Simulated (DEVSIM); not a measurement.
System: illuminated In0.49Ga0.51P p-on-n cell, one wavelength, at 250 K.

| layer (left to right) | material | thickness (μm) | Nd (cm⁻³) | Na (cm⁻³) | τn (s) | τp (s) | absorption coefficient (cm⁻¹) |
|---|---|---|---|---|---|---|---|
| 1 | In0.49Ga0.51P | 0.0240 | - | 2.2e18 | 2.1e-10 | 1.3e-9 | 24000 |
| 2 | In0.49Ga0.51P | 1.10 | 1.2e17 | - | 1.1e-8 | 1.1e-8 | 24000 |

Left contact: ohmic, minority electron recombination velocity 300 cm/s. Right contact: ohmic, minority hole recombination velocity 2000 cm/s. Voltage is applied to the left contact. Recombination: SRH at mid-gap, radiative, Auger. Light enters at the left, 2.9e16 photons cm⁻² s⁻¹, one pass, no reflection. Mobility is μmin + (μ − μmin)/(1 + (N/Nref)^α).

Constants are typed, rounded textbook-type inputs, not results; the design itself was drawn at random and stands for no fabricated device. Values at 300 K; Nc and Nv go as T^1.5, mobilities as T to minus their exponent, the gap by Varshni's rule with the affinity fixed.

```tsv
parameter	In0.49Ga0.51P
gap (eV)	1.89
affinity (eV)	4
permittivity	11.8
Nc (cm⁻³)	9e17
Nv (cm⁻³)	1.3e19
μn (cm²/Vs)	1500
μp (cm²/Vs)	80
μn,min	400
μp,min	15
Nref,n	2e16
Nref,p	1.5e17
αn	0.7
αp	0.8
T exponent of μn	1.66
T exponent of μp	2
B (cm³/s)	1e-10
Cn (cm⁶/s)	3e-30
Cp (cm⁶/s)	3e-30
Varshni α (eV/K)	0.0005
Varshni β (K)	250
```

Model (solved in DEVSIM): 1D drift-diffusion, Boltzmann statistics, complete ionisation; no tunnelling, impact ionisation, image-force lowering or self-heating.

**Question.** Tabulate band edges, carrier densities and field at -2.0 V on the left contact, in the dark.

**Answer.** Energies count from the Fermi level of the right contact; mesh points crowd at the junctions.

```
x (μm)    Ec (eV)  Ev (eV)  n (cm⁻³)  p (cm⁻³)  field (V/cm)
--------  -------  -------  --------  --------  ------------
0.000       3.877    1.968     < 1e2    2.2e18          -740
0.007535    3.875    1.966     < 1e2    2.0e18         -7000
0.01200     3.867    1.958     < 1e2    1.4e18        -36000
0.01723     3.822    1.913     < 1e2    1.7e17       -150000
0.02712     3.530    1.621     < 1e2    2.2e11       -360000
0.03747     3.170    1.261     < 1e2     12000       -340000
0.05371     2.645    0.735     < 1e2     < 1e2       -310000
0.08310     1.817   -0.092     < 1e2     < 1e2       -250000
0.1185      1.032   -0.878     < 1e2     < 1e2       -190000
0.1623      0.379   -1.530    1.6e10     < 1e2       -110000
0.2311      0.043   -1.866    9.3e16     < 1e2         -5300
0.3555      0.038   -1.872    1.2e17     < 1e2           ≈ 0
0.5055      0.038   -1.872    1.2e17     < 1e2           ≈ 0
0.6571      0.038   -1.872    1.2e17     < 1e2           ≈ 0
0.8410      0.038   -1.872    1.2e17     < 1e2           ≈ 0
0.9236      0.038   -1.872    1.2e17     < 1e2           ≈ 0
0.9904      0.038   -1.872    1.2e17     < 1e2           ≈ 0
1.033       0.038   -1.872    1.2e17     < 1e2           ≈ 0
1.076       0.038   -1.872    1.2e17     < 1e2           ≈ 0
1.096       0.038   -1.872    1.2e17     < 1e2           ≈ 0
1.112       0.038   -1.872    1.2e17     < 1e2           ≈ 0
1.124       0.038   -1.872    1.2e17     < 1e2           ≈ 0
```
